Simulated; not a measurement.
## Step by step: formation energy of AlMo2N (P6₃/mmc) from the elements

This concerns the formation energy of AlMo2N (P6₃/mmc) from the elements. Reaction: Al (fcc) + 2 Mo (bcc) + 1/2 N2 (gas) → AlMo2N (P6₃/mmc). The sign is products less reactants. The value is per atom of the solid.

AlMo2N (P6₃/mmc), 8 atoms in the cell; this is a structure built by hand that this text hasn't matched to a measured one; spin state with PBE: run without spin. Conventional cell: a = 2.8605 Å, b = 2.8605 Å, c = 14.5638 Å, α = 90.00°, β = 90.00°, γ = 120.00°.

Setting: static, neutral cells (PAW) whose structures rest at the PBE level. The program runs with its default PAW set. Other levels take these structures. The lattices are those relaxed with PBE, so at other levels the solids can be strained, which adds to the spread. A D4 dispersion term was computed beside r2SCAN and is taken off here; RPBE was run without one. The d electrons get no Hubbard U.

Total energies of the cells in eV, at zero smearing width. They compare only within one column; the weights balance every element.

| cell | atoms | weight | r2SCAN | RPBE |
|---|---|---|---|---|
| AlMo2N (P6₃/mmc) | 8 | +1 | -21723.00431 | -21705.45197 |
| Al (fcc) | 1 | −2 | -540.40590 | -540.44257 |
| Mo (bcc) | 1 | −4 | -4967.59646 | -4963.02665 |
| N2 (gas) | 2 | −1 | -769.61785 | -771.50821 |

r2SCAN: (-21723.00431) − 2 × (-540.40590) − 4 × (-4967.59646) − (-769.61785) = -2.189 eV; dividing by 8 atoms gives -0.27 eV/atom.

RPBE: (-21705.45197) − 2 × (-540.44257) − 4 × (-4963.02665) − (-771.50821) = -0.952 eV; dividing by 8 atoms gives -0.12 eV/atom.

What follows from the r2SCAN value: A formula unit of AlMo2N has 4 atoms, so it forms with -0.2736 × 4 = -1.094 eV, or -105.6 kJ/mol at 96.485 kJ/mol per eV.
